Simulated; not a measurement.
The reference is In2Co3S2 (space group R-3m, No. 166; a = 5.237 Å, c = 13.385 Å (hexagonal axes); non-magnetic). Axes: x lies along a and z along c of the hexagonal cell.

Method: DFT with PBEsol, PAW potentials and a 420 eV plane-wave cutoff, without spin-orbit coupling.

For the base:

The volume per atom is 15.14 Å³.

It is then changed as follows: uniaxial stress, 2 GPa tension along x, with the cell and atoms free to relax against it.

What happens to the volume per atom?

The volume per atom rises by 0.08 Å³ (15.14 Å³ → 15.22 Å³).

Estimate the effect on the energy relative to the base.

The energy grows by 1.1 meV/atom.

Without a gap, meshes like the base's 11×11×11 leave anisotropic stresses uncertain by several tenths of a GPa, and small strain energies with them. Load acts through the strain it causes; cell and atoms are relaxed under it. Beyond what the load breaks, stability against distortions was not tested. Starting moments died away, wholly or in part, for the base; another magnetic solution may exist. The final runs are not spin-polarised. An odd electron count without spin: In2Co3S2.
